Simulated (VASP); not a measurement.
## Au: energy against volume

Au (fcc, Fm-3m, 16.991 Å³/atom and stress up to 0.12 GPa in the relaxed cell, cube axes along x, y and z) under an equal strain ε along all three axes. PBEsol in VASP (plane waves, PAW), 480 eV, 18×18×18 Γ-centred mesh, Methfessel-Paxton smearing 0.10 eV.

Here V stands for volume and E for E less E0.

```csv
volume (Å³/atom),E less E0 (meV/atom),pressure (GPa)
15.991,38.29,12.82
16.237,21.29,9.20
16.486,9.48,5.90
16.737,2.50,2.88
16.991,0.00,0.12
17.247,1.70,-2.40
17.505,7.33,-4.71
17.767,16.61,-6.81
18.031,29.28,-8.72
18.566,?,?
```

The 9 complete rows are fitted with the third-order Birch-Murnaghan form, a cubic in V^(-2/3), E against V. With u = V^(-2/3) - 0.151, the rows have u = 0.006549, 0.004954, 0.003380, 0.001832, 0.000305, -0.001196, -0.002671, -0.004133, -0.005570. Least squares gives E = 0.018 - 337.8·u + 910656·u² + 5054579·u³. Residuals (row less fit): 0.007, -0.019, 0.005, 0.013, 0.000, -0.016, 0.009, -0.003, 0.001; standard error 0.014 (degrees of freedom: 5). Its minimum lies at u = 0.000185, so V0 = (0.151185)^(-3/2) = 17.01. There d²E/du² = 1827000 and d³E/du³ = 3.033e7, so B0 = (4/9) × 17.01^(-7/3) × 1827000 × 0.160218 = 175 GPa (the last factor turns the table's units into GPa).

Task: What does the fit predict for E at V = 18.566, and how far is the calculated value from it?

Result: u = -0.008378, so E = 0.018 - 337.8 × (-0.008378) + 910656 × (-0.008378)² + 5054579 × (-0.008378)³ = 63.795 meV/atom. The calculation gives 63.78 meV/atom, 0.015 meV/atom below the prediction (0.0 % of the range of E in the table). The row lies outside the fitted rows, so this is an extrapolation. From the scatter of the fitted rows alone, a prediction at this place has a standard error of 0.055 meV/atom, so the miss is 0.3 times that.

In a metal these values are sensitive to mesh and smearing; energies are taken to zero smearing, stresses follow the free energy. Spin-orbit coupling is left out, which can shift these values for the heavy elements here. Other structures, which can take over under pressure, weren't tried. The same form fitted to the pressure column gives B0' = 5.7. Rows are the converged runs of the series near zero and its far end; series whose fitted rows scatter by over a few per cent of the range, as at a crossing or softening among them, aren't shown in this form.
